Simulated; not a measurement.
Consider SiC (space group P6_3mc, No. 186; a = 3.078 Å, c = 10.076 Å).

One thing is altered: cell and atoms relaxed at a pressure of 1.8 GPa.

Levels (PAW, earlier PAW set): PBEsol (420 eV, scalar-relativistic without spin-orbit coupling); r2SCAN (500 eV, without spin-orbit coupling).

The geometry is relaxed with PBEsol.

| Property | Value |
|---|---|
| PBEsol lowest conduction level above the VBM at special points | M 2.12 eV; L 2.54 eV; H 3.12 eV; K 3.86 eV |
| PBEsol width of the top valence band | 2.48 eV |
| PBEsol smallest direct gap | 3.25 eV |

Question: Predict the lowest conduction level above the VBM at special points, width of the top valence band and smallest direct gap from r2SCAN.

Answer: The lowest conduction level above the VBM at special points goes from M 2.12 eV; L 2.54 eV; H 3.12 eV; K 3.86 eV to M 2.60 eV; L 3.05 eV; H 3.67 eV; K 4.43 eV; the width of the top valence band grows by 0.085 eV to 2.57 eV; the smallest direct gap grows by 0.53 eV (3.25 eV → 3.78 eV).

Single points use the geometry relaxed with PBEsol. Their cutoffs differ, which shifts pressures a little. Load acts through the strain it causes; cell and atoms are relaxed under it. No phonon test of stability was made.
